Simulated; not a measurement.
The parent structure is Cs2AgBiBr6 (space group Fm-3m, No. 225; a = 11.479 Å). Axes: x, y, z lie along the cube axes.

All numbers come from plane-wave PAW DFT at the PBE level (unnamed code 420 eV), scalar-relativistic without spin-orbit coupling.

Modification: the cell is compressed by 1.50 % along z with no lateral relaxation; the atoms relax in the strained cell.

**Question.** Predict the stress tensor and what it implies for the stiffness.

**Answer.** Stress of the strained cell less that of the base (GPa, compression positive):
```
   0.23    0.00    0.00
   0.00    0.23    0.00
   0.00    0.00    0.54
```

Then −Δσ_ii/ε with ε = -0.0150 gives secant stiffness values (nonlinear terms included at this strain): C33 ≈ 36 GPa.

Whether these cells are dynamically stable was not tested.
